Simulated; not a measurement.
Start of a relaxation of zinc-blende ZnS (1 1 0) on cubic SrTiO3 (1 1 0) (film strained to the substrate, started from cuts of the bulks and a machine-learned relaxation; slabs Sr5Ti5O13 and S6Zn6, which can lie off the formulas), prepared with a machine-learned potential:

```
CELL_PARAMETERS angstrom
      5.56747     0.00000     0.01733
      0.00000     3.93679    -0.02257
      1.47302    -1.46114    25.65148
ATOMIC_POSITIONS crystal
  Sr 0.18274 0.01546 0.05215
  Ti 0.69338 0.51105 0.04751
  O  0.70773 0.00949 0.03346
  Sr 0.66445 0.05777 0.16184
  Ti 0.16499 0.55618 0.15602
  O  0.92506 0.53250 0.09596
  O  0.42724 0.53030 0.09201
  O  0.16615 0.05492 0.15297
  Sr 0.13346 0.10004 0.26498
  Ti 0.63401 0.60066 0.26497
  O  0.40870 0.57688 0.20682
  O  0.90698 0.57813 0.21013
  O  0.63403 0.10058 0.26496
  Sr 0.60252 0.14322 0.36925
  Ti 0.10478 0.64538 0.37350
  O  0.85773 0.62487 0.32308
  O  0.36016 0.62290 0.31936
  O  0.09932 0.14720 0.37666
  Sr 0.08144 0.18801 0.47781
  Ti 0.57351 0.69027 0.48155
  O  0.33967 0.67343 0.43225
  O  0.84510 0.67328 0.43832
  O  0.54715 0.20288 0.49177
  S  0.81071 0.78161 0.57521
  S  0.28768 0.34335 0.65609
  S  0.75874 0.88133 0.72942
  S  0.23427 0.42413 0.80532
  S  0.71710 0.95521 0.87780
  S  0.17184 0.48508 0.96117
  Zn 0.53279 0.84076 0.65499
  Zn 0.00188 0.31283 0.60009
  Zn 0.47931 0.92073 0.80309
  Zn 0.00279 0.38532 0.73144
  Zn 0.40512 0.97719 0.93465
  Zn 0.96069 0.45570 0.87939
```

Level of theory: PBE (plane waves to 420 eV, PAW). Spin–orbit coupling is left out; the runs are not spin-polarised. Its k-point mesh 4×6×1, Fermi–Dirac width 0.05 eV.

Held fixed: cell quantities a, b, gamma; free forces relaxed under 0.04 eV/Å.

Q: What does it relax into, and how much energy is released?

A: The energy falls by 1.620 eV, and the end has space group P1.

```
CELL_PARAMETERS angstrom
      5.56732    -0.00031    -0.04369
      0.00001     3.93682    -0.01748
      1.19352    -1.43088    25.13655
ATOMIC_POSITIONS crystal
  Sr 0.11520 0.00842 0.05261
  Ti 0.61888 0.50554 0.04512
  O  0.64522 0.99772 0.02563
  Sr 0.59743 0.05242 0.16489
  Ti 0.10039 0.54970 0.15794
  O  0.86658 0.52359 0.09124
  O  0.36250 0.52436 0.09308
  O  0.10302 0.04742 0.15222
  Sr 0.08009 0.09348 0.27079
  Ti 0.57972 0.59295 0.26893
  O  0.34045 0.56999 0.20974
  O  0.83733 0.56949 0.20843
  O  0.58183 0.09224 0.26658
  Sr 0.55883 0.12948 0.37874
  Ti 0.06036 0.63403 0.37817
  O  0.82107 0.61499 0.32313
  O  0.32125 0.61522 0.32300
  O  0.06127 0.13751 0.37840
  Sr 0.03560 0.16803 0.48607
  Ti 0.53983 0.65533 0.48712
  O  0.30180 0.66256 0.43590
  O  0.81307 0.66647 0.43748
  O  0.53354 0.18581 0.48754
  S  0.81344 0.73337 0.56973
  S  0.35405 0.34696 0.65402
  S  0.84325 0.88190 0.72804
  S  0.32717 0.41121 0.80472
  S  0.81679 0.94016 0.87866
  S  0.28682 0.47117 0.95856
  Zn 0.61097 0.84683 0.65044
  Zn 0.24549 0.67325 0.57694
  Zn 0.56946 0.90954 0.80059
  Zn 0.08611 0.38102 0.72617
  Zn 0.53643 0.96659 0.94741
  Zn 0.05797 0.43992 0.87800
```
